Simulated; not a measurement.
A Cu vacancy (middle of the slab) in a 3x3 cell of the 1x1 (100) surface of fcc Cu

Method: PBE (plane waves to 420 eV, PAW).

Slab: 35 atoms, 5.3 Å thick at the start (thin: gaps and levels are the slab's own); k 4x4x1, smearing 0.1 eV, dipole-corrected; 9 atoms held, the rest relaxed; symmetry of the start imposed; no spin, no spin-orbit, no U.

```yaml
formation energy against fcc Cu: 1.06 eV
work_function_of_the_top_face: 4.54 eV
change_of_the_work_function: -0.010 eV
change_of_the_step_from_the_bottom_to_the_top_vacuum_level_against_the_clean_slab: 0.005 eV
energy_released_by_relaxation: 0.032 eV
largest_move_of_a_host_atom: 0.05 Å
```
